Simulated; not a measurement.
**Response to strain in CsSnI3**

Take CsSnI3 in the cubic perovskite structure (space group Pm-3m, No. 221) as the base.

```
CELL_PARAMETERS angstrom
      6.27122     0.00000     0.00000
      0.00000     6.27122     0.00000
      0.00000     0.00000     6.27122
ATOMIC_POSITIONS crystal
  Cs 0.00000 0.00000 0.00000
  Sn 0.50000 0.50000 0.50000
  I  0.00000 0.50000 0.50000
  I  0.50000 0.50000 0.00000
  I  0.50000 0.00000 0.50000
```

Cartesian axes are those of the cell as printed.

Strains are applied to the cell and any free atomic positions relax; under stress the whole cell relaxes.

Calculations: PBE (PAW, scalar-relativistic without spin-orbit coupling), earlier PAW set.

**Question.** Only one of these keeps a band gap. Which?
(A) uniaxial stress, 5 GPa compression along x
(B) uniaxial stress, 5 GPa compression along z
(C) uniaxial strain ε_yy = +2.74 %

**Answer.** C, uniaxial strain ε_yy = +2.74 %. Computed: uniaxial strain ε_yy = +2.74 %: 0.45 eV; uniaxial stress, 5 GPa compression along x: zero; uniaxial stress, 5 GPa compression along z: zero

With I present, leaving out spin-orbit coupling can change the band edges. Stability under load was not tested beyond the relaxation. All final runs are without spin polarisation. Many cubic perovskites are stable only at high temperature; tilts and polar distortions were not tested. The zero or small gap of CsSnI3 under uniaxial stress, 5 GPa compression along x and CsSnI3 under uniaxial stress, 5 GPa compression along z can change with the level of theory.
